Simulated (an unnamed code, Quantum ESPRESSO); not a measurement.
A Quantum ESPRESSO input for a self-consistent single point of NbH (Cmme, 4 atoms in the cell) (DFT, PBEsol, plane waves, SSSP 1.1.2 efficiency (PBE) pseudopotentials):

```fortran
&control
 calculation = 'scf'
 prefix = 'nbh'
 outdir = './out'
 pseudo_dir = './'
 tprnfor = .true.
 tstress = .true.
/
&system
 ibrav = 9
 A = 3.708446000
 B = 4.809374000
 C = 4.827290000
 nat = 4
 ntyp = 2
 ecutwfc = 55
 ecutrho = 440
 occupations = 'smearing'
 smearing = 'gaussian'
 degauss = 0.0099958
 input_dft = 'pbesol'
/
&electrons
 conv_thr = 1.0d-10
/
ATOMIC_SPECIES
Nb    92.9064  Nb.pbe-spn-kjpaw_psl.0.3.0.UPF
H      1.0080  H.pbe-rrkjus_psl.1.0.0.UPF
ATOMIC_POSITIONS angstrom
Nb   -1.854223000   -1.202343500   -1.297768644
Nb   -1.854223000    1.202343500   -3.529521356
H    -0.927111500    0.000000000    0.000000000
H    -2.781334500    0.000000000    0.000000000
K_POINTS automatic
11 11 7  0 0 0
```

**Question.** Give the unnamed-code input for the same structure, mesh, smearing and functional.

**Answer.** This is the input that was run; spellings and numerical settings could be chosen otherwise. The crystal is the same, but it is rotated by half a turn about the y axis relative to the Quantum ESPRESSO input, so x and z change sign.

Unnamed-code input:
```yaml
# NbH
crystal:
  lattice:
    - [1.854223, -2.404687, 0.000000]
    - [1.854223, 2.404687, 0.000000]
    - [0.000000, 0.000000, 4.827290]
  atoms:
    - { symbol: Nb, position: [0.750000, 0.250000, 0.268840] }
    - { symbol: Nb, position: [0.250000, 0.750000, 0.731160] }
    - { symbol: H, position: [0.250000, 0.250000, 0.000000] }
    - { symbol: H, position: [0.750000, 0.750000, 0.000000] }
kpoints:
  mp_grid: { grid: [11, 11, 7] }
hamiltonian:
  xc: pbesol
  pseudopotentials: { paw: { folder: ./paw }, kind: paw }
scf:
  occupations: { method: gaussian, width: 0.136 }
output:
  forces: true
  eigenvalues: true
  stress: true
```

Basis, cutoffs, solver keys and any potentials are the target program's own. This input uses DFT, PBEsol, plane waves, PAW files made with PBE.

The starting cell comes from a database of computed structures (which also holds hypothetical and non-ambient phases and stackings), without a prior relaxation at this level. Its lattice was rescaled by a random factor within 2.5 % of one.
